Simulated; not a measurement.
Cs2O (R-3m, No. 166), treated with G0W0@PBEsol+SOC (hard PAW, contour deformation, complete-basis limit, spin–orbit shift from PBEsol).

Settings: largest k mesh 6×6×6 (not extrapolated in the mesh).

Cell (measured lattice):

Space group R-3m, hexagonal axes (No. 166); a = b = 4.256 Å, c = 18.990 Å, α = β = 90.00°, γ = 120.00°

```tsv
atom	site	symmetry	x	y	z
Cs	6c	3m	0.0000	0.0000	0.2560
O	3a	-3m	0.0000	0.0000	0.0000
```
(The calculation used a cell of 3 atoms; values per cell refer to that cell.)

Task: Estimate the band gap that the calculation returns.

Result: 
band gap: 2.19 eV

Note: spin–orbit coupling enters as the shift of the gap found with a semilocal functional; cell and atoms aren't relaxed at this level.

Computing time: roughly 2.9 core-hours.
